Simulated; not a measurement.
```xyz
6
Lattice="4.5500 0.0000 0.0000 -2.2750 3.9404 0.0000 0.0000 0.0000 28.5800" Properties=species:S:1:pos:R:3 pbc="T T T"
I      2.2750     1.3135     8.8670
Pb     0.0000     0.0000    10.7710
I      0.0000     2.6270    12.6673
I      2.2750     1.3135    15.9124
Pb     0.0000     2.6270    17.8094
I      0.0000     0.0000    19.7130
```

Methods: PBE+D3(BJ) (plane waves to 420 eV, PAW); PBE+D3(BJ) with spin-orbit coupling (plane waves to 420 eV, PAW); HSE06 (plane waves to 420 eV, PAW). Geometries and values that name no level are of the first. Values not marked SOC have no spin–orbit coupling. Its k-point mesh 9×9×1, Fermi–Dirac width 0.01 eV. HSE06 ran on meshes of its own (6×6×1); its edges and gaps are taken over the mesh and over extra points off it, mostly where PBE has its edges. A dipole correction is on.

Name the layers and their stacking, and give its binding and gap.

2 layers of PbI2, started at antiparallel, shifted by (1/3,2/3) (PbI2 octahedral (1T); facing atoms over hollows or bridges).
step of the vacuum level across the stack (top less bottom): 0.00 eV
interaction energy of the frozen layers: -12.1 meV/Å²
interaction energy without the D3 term at this geometry: +1.6 meV/Å²
PBE gap over the mesh and listed points off it: 2.46 eV, indirect (lowest direct gap 2.49 eV)
valence and conduction edges under the vacuum level of the lower face: 6.25 and 3.79 eV
HSE06 gap at the same geometry: 3.18 eV
PBE+SOC gap at the same geometry: 1.65 eV
